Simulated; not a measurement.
# Voigt–Reuss–Hill shear modulus of SiO₂ (P4₁2₁2, No. 92) at several levels of theory

No measured value is used here.

```csv
level (code),value (GPa),cell (Å³/atom)
LDA,38.2,14.00
PBE,41.2,15.31
PBEsol,[?],14.80
r²SCAN,42.6,14.31
```

Q: What belongs in the gaps?

A: 
- PBEsol, value (GPa): 39.6

Each level is taken at its own relaxed cell. Cutoffs differ between the levels. The program's density-functional and Hartree–Fock values are scalar-relativistic unless marked +SOC, with PAW data made under PBE.
